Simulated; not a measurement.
A periodic model of amorphous Al28O45W:

```yaml
crystal:
  lattice:
    - [9.39470, 0.17659, 0.17736]
    - [0.17659, 9.52158, 0.00693]
    - [0.17736, 0.00693, 9.13175]
  atoms:
    - { symbol: Al, position: [0.84577, 0.34078, 0.84747] }
    - { symbol: Al, position: [0.93274, 0.74048, 0.47611] }
    - { symbol: Al, position: [0.15576, 0.83994, 0.66524] }
    - { symbol: Al, position: [0.24140, 0.55309, 0.15373] }
    - { symbol: Al, position: [0.48901, 0.33290, 0.96201] }
    - { symbol: Al, position: [0.45984, 0.39797, 0.32178] }
    - { symbol: Al, position: [0.39100, 0.45644, 0.64436] }
    - { symbol: Al, position: [0.63522, 0.20570, 0.52840] }
    - { symbol: Al, position: [0.77069, 0.69950, 0.78837] }
    - { symbol: Al, position: [0.45814, 0.97500, 0.31477] }
    - { symbol: Al, position: [0.88623, 0.43853, 0.38123] }
    - { symbol: Al, position: [0.04984, 0.51293, 0.69421] }
    - { symbol: Al, position: [0.71850, 0.44228, 0.08632] }
    - { symbol: Al, position: [0.08138, 0.16326, 0.73758] }
    - { symbol: Al, position: [0.66716, 0.68174, 0.24185] }
    - { symbol: Al, position: [0.07410, 0.36638, 0.02174] }
    - { symbol: Al, position: [0.47270, 0.78981, 0.62816] }
    - { symbol: Al, position: [0.15163, 0.88931, 0.26785] }
    - { symbol: Al, position: [0.67337, 0.92628, 0.02899] }
    - { symbol: Al, position: [0.98339, 0.03732, 0.09424] }
    - { symbol: Al, position: [0.49071, 0.62795, 0.91472] }
    - { symbol: Al, position: [0.35360, 0.66999, 0.39419] }
    - { symbol: Al, position: [0.13703, 0.71671, 0.96458] }
    - { symbol: Al, position: [0.95272, 0.16454, 0.42998] }
    - { symbol: Al, position: [0.75547, 0.97225, 0.32689] }
    - { symbol: Al, position: [0.85302, 0.97661, 0.70985] }
    - { symbol: Al, position: [0.19265, 0.32590, 0.43178] }
    - { symbol: Al, position: [0.28307, 0.18006, 0.13492] }
    - { symbol: O, position: [0.03290, 0.32646, 0.32185] }
    - { symbol: O, position: [0.96605, 0.55647, 0.50425] }
    - { symbol: O, position: [0.22899, 0.71911, 0.25857] }
    - { symbol: O, position: [0.58501, 0.68780, 0.75536] }
    - { symbol: O, position: [0.09663, 0.18842, 0.54281] }
    - { symbol: O, position: [0.56613, 0.94859, 0.65278] }
    - { symbol: O, position: [0.28438, 0.48857, 0.33877] }
    - { symbol: O, position: [0.82207, 0.04014, 0.51053] }
    - { symbol: O, position: [0.10740, 0.16731, 0.04443] }
    - { symbol: O, position: [0.55989, 0.18813, 0.72009] }
    - { symbol: O, position: [0.87241, 0.16533, 0.77307] }
    - { symbol: O, position: [0.86416, 0.53042, 0.78033] }
    - { symbol: O, position: [0.32631, 0.87382, 0.73627] }
    - { symbol: O, position: [0.79602, 0.29541, 0.46426] }
    - { symbol: O, position: [0.78252, 0.52327, 0.25189] }
    - { symbol: O, position: [0.51876, 0.59694, 0.32086] }
    - { symbol: O, position: [0.42611, 0.16401, 0.98754] }
    - { symbol: O, position: [0.00566, 0.02888, 0.29153] }
    - { symbol: O, position: [0.11047, 0.68292, 0.77077] }
    - { symbol: O, position: [0.79176, 0.86829, 0.88494] }
    - { symbol: O, position: [0.64616, 0.62953, 0.03696] }
    - { symbol: O, position: [0.37723, 0.63364, 0.58546] }
    - { symbol: O, position: [0.07449, 0.56332, 0.05871] }
    - { symbol: O, position: [0.84505, 0.79373, 0.63790] }
    - { symbol: O, position: [0.41625, 0.84518, 0.44353] }
    - { symbol: O, position: [0.26278, 0.37271, 0.07516] }
    - { symbol: O, position: [0.42593, 0.46295, 0.83369] }
    - { symbol: O, position: [0.05459, 0.34881, 0.81705] }
    - { symbol: O, position: [0.21066, 0.42412, 0.60312] }
    - { symbol: O, position: [0.59967, 0.86960, 0.20722] }
    - { symbol: O, position: [0.66718, 0.36762, 0.90825] }
    - { symbol: O, position: [0.59440, 0.08621, 0.37659] }
    - { symbol: O, position: [0.07559, 0.86921, 0.07022] }
    - { symbol: O, position: [0.32328, 0.66677, 0.00191] }
    - { symbol: O, position: [0.33622, 0.23692, 0.32065] }
    - { symbol: O, position: [0.29963, 0.99909, 0.21636] }
    - { symbol: O, position: [0.50687, 0.35958, 0.50982] }
    - { symbol: O, position: [0.27422, 0.13724, 0.75737] }
    - { symbol: O, position: [0.54864, 0.37010, 0.14954] }
    - { symbol: O, position: [0.79343, 0.03219, 0.12825] }
    - { symbol: O, position: [0.88516, 0.35076, 0.04311] }
    - { symbol: O, position: [0.10025, 0.82725, 0.47832] }
    - { symbol: O, position: [0.51110, 0.92624, 0.93895] }
    - { symbol: O, position: [0.80943, 0.78568, 0.33812] }
    - { symbol: O, position: [0.04511, 0.97395, 0.74277] }
    - { symbol: W, position: [0.44366, 0.04642, 0.79277] }
```

Methods: PBE, scalar-relativistic without spin-orbit coupling; r2SCAN, scalar-relativistic without spin-orbit coupling; HSE06, scalar-relativistic without spin-orbit coupling. Neutral PBE cell, which sets geometry, pressure and energy: sampling: a 2×2×2 Γ-centred mesh; Fermi-Dirac width 0.02 eV; no spin polarisation. Exact exchange is cut at the faces of this 9 Å cell, which leaves hybrid gaps a finite-size error.

Preparation: random packing, a CHGNet melt and quench, and a DFT relaxation. O atoms were pushed apart under 1.9 Å during the dynamics, to hinder bonds among them. The hot cell started wider than the set density and was brought back towards it in steps. It is the lowest in DFT energy of 2 quenches. It is a model cell: composition and starting density were chosen by hand, and all elements were melted together. No dispersion term was used. Its density started from a set value of 3.36 and ended at 3.38 g/cm³. Cooling (nominally 410 K/ps over its main leg) ran many orders faster than in experiment, which tends to leave more defects and strain. One small periodic cell is one sample of the glass; other quenches scatter about these values. Volume and shape were free in the relaxation. Cycles of charging lowered its energy after that relaxation.

Question: Give the pressure, the energy against reference phases and the spacing of the highest filled and lowest empty levels.

Answer: 
Pressure on a 2×2×2 Γ-centred mesh: 0.55 GPa
Largest force and stress component on that mesh (the relaxation ran on the zone centre alone): 0.03 eV/Å and 0.9 GPa
Energy relative to corundum + WO3 (P4/nmm) (lowest mix at this level among the phases computed, not always the ambient ones): 0.177 eV/atom
Gap between localised states on a 2×2×2 Γ-centred mesh (PBE): 3.08 eV
Gap between localised states at the zone centre (PBE): 3.10 eV
Gap between localised states at the zone centre (r2SCAN): 3.44 eV
Gap between localised states at the zone centre (HSE06): 4.62 eV
Distance between the nearest levels spread over more than a fifth of the atoms or a third of the atoms of their main element (six at least) (PBE, zone centre): 4.00 eV

Question: At PBE and the zone centre, how localised are the states just below and above the Fermi level (participation number: the atoms over which a state spreads)?

Answer: The highest filled state is spread over 7.0 atoms' worth, largest on O63, with weights by element (charge in smoothed Voronoi cells) O 0.96, Al 0.04, W 0.00. The lowest empty state is spread over 3.2 atoms' worth, largest on W74, with weights by element (charge in smoothed Voronoi cells) W 0.54, O 0.41, Al 0.05.

At PBE the levels at both edges of the gap are localised (band-tail or defect states), and the nearest spread-out levels lie 4.0 eV apart at the zone centre.

Bonds are counted up to Al-Al 2.66 Å, Al-O 2.18 Å, Al-W 2.85 Å, O-O 1.58 Å, O-W 2.51 Å, W-W 3.04 Å. Two cations that share two anions don't count as bonded, nor two that share one unless they lie closer than Al-Al 2.59 Å, Al-W 2.77 Å, W-W 2.95 Å.

Added carriers, by the program with PBE, scalar-relativistic without spin-orbit coupling on the zone centre alone. Charged cells keep the cell fixed and stand in a uniform background, with no image correction, at a width of 0.01 eV; where the count is odd the moment is locked at 1 μB, unless the neutral cell bore moments. Each starts from the undistorted neutral geometry alone. PBE's self-interaction favours spread-out carriers, so it can miss traps that a hybrid finds.

Question: What happens at PBE when the cell takes an extra electron and the atoms relax?

Answer: Relaxation lowers the charged cell by 0.27 eV. The largest moves are Al21 0.70 Å, O71 0.35 Å, O55 0.28 Å, O66 0.18 Å. The level that holds the added charge spreads over 4.3 atoms' worth, most on W74 (weight 0.45): a localised (trapped) carrier, which neighbours of that atom can share. Bonds broken: Al21-O55. Bonds formed: Al21-O71. Made neutral again at that geometry, the cell lies +0.86 eV from the neutral start.

Question: What happens at PBE when the cell takes a hole and the atoms relax?

Answer: Relaxation lowers the charged cell by 0.24 eV. The largest moves are O64 0.13 Å, O63 0.13 Å, Al6 0.12 Å, O31 0.10 Å. The level that was emptied spreads over 5.2 atoms' worth, most on O63 (weight 0.36): a localised (trapped) carrier, which neighbours of that atom can share. No bond crosses its cut-off with a change of over 0.15 Å (metal-metal contacts aside). Made neutral again at that geometry, the cell lies +0.59 eV from the neutral start.
